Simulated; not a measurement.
Consider AlAs in the zinc blende structure (space group F-43m, No. 216; a = 5.6747 Å). Axes: x, y, z lie along the cube axes.

Level of theory: PBEsol (PAW; 420 eV plane waves; without spin-orbit coupling).

Base values:

The valence-band top at Γ is 0.00, 0.00, 0.00 eV, the band gap is 1.34 eV and the smallest direct gap is 1.91 eV.

One thing is altered: a pure shear with ε_xy = ε_yx = -0.0181, atoms relaxed at fixed cell.

Question: How does this affect the valence-band top at Γ, band gap, smallest direct gap, stress and energy relative to the base?

Answer: The valence-band top at Γ (three highest levels, from the VBM) changes from 0.00, 0.00, 0.00 eV to 0.00, -0.17, -0.30 eV; the band gap falls by 0.23 eV to 1.11 eV; the smallest direct gap decreases by 0.20 eV, from 1.91 eV to 1.71 eV; the stress (xx, yy, zz, yz, xz, xy; compression positive) comes out as (0.04, 0.04, -0.03, 0.00, 0.00, 1.86) GPa; the energy goes up by 4.8 meV/atom.

The cells carry an imposed strain or load. Gaps are read on the SCF mesh and a high-symmetry path. No phonon test of stability was made.
